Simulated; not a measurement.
```xyz
28
Lattice="4.6965 0.0000 0.0000 0.0000 4.6965 0.0000 0.0000 0.0000 44.4061" Properties=species:S:1:pos:R:3 pbc="T T T"
Mg     0.0000     0.0000     0.0113
Te     2.3482     0.0000     1.5929
Mg     2.3482     2.3482     3.1749
Te     0.0000     2.3482     4.7565
Mg     0.0000     0.0000     6.3381
Te     2.3482     0.0000     7.9198
Mg     2.3482     2.3482     9.5015
Te     0.0000     2.3482    11.0832
Mg     0.0000     0.0000    12.6649
Te     2.3482     0.0000    14.2466
Mg     2.3482     2.3482    15.8283
Te     0.0000     2.3482    17.4100
Mg     0.0000     0.0000    18.9917
Te     2.3482     0.0000    20.5734
Mg     2.3482     2.3482    22.1551
Te     0.0000     2.3482    23.7368
Mg     0.0000     0.0000    25.3185
Te     2.3482     0.0000    26.9002
Mg     2.3482     2.3482    28.4819
Te     0.0000     2.3482    30.0636
Mg     0.0000     0.0000    31.6453
Te     2.3482     0.0000    33.2269
Mg     2.3482     2.3482    34.8085
Te     0.0000     2.3482    36.3905
Mg     0.0000     0.0000    37.9721
Te     2.3482     0.0000    39.5429
Cd     2.3482     2.3482    41.1948
Te     0.0000     2.3482    42.8466
```

Levels used, each named beside its values: PBE (plane waves to 420 eV, PAW); HSE06 (plane waves to 420 eV, PAW). Geometries and values that name no level are of the first. Spin–orbit coupling is left out; with elements this heavy it can move edges by tenths of an eV. Its k-point mesh 5×5×1, Fermi–Dirac width 0.01 eV. HSE06 ran on meshes of its own (4×4×1); its edges and gaps are taken over the mesh and over extra points off it, mostly where PBE has its edges.

This cell holds two materials in layers. Name them, and give its gap.

A (001) superlattice of 13 double layers of MgTe and 1 of CdTe (both in the zinc blende type), in-plane lattice that of InSb; the cell holds Mg13Te14Cd1 (MgTe held in this type, which need not be the stable form).
| Property | Value |
|---|---|
| strain of bulk MgTe held on this lattice, in plane and along the normal | +2.02 %, then -2.78 % |
| strain of bulk CdTe held on this lattice, in plane and along the normal | +0.37 %, then -0.44 % |
| PBE gap of the superlattice over the mesh and listed points off it | 1.96 eV |
| HSE06 gap of the superlattice over the mesh and listed points off it | 2.79 eV |
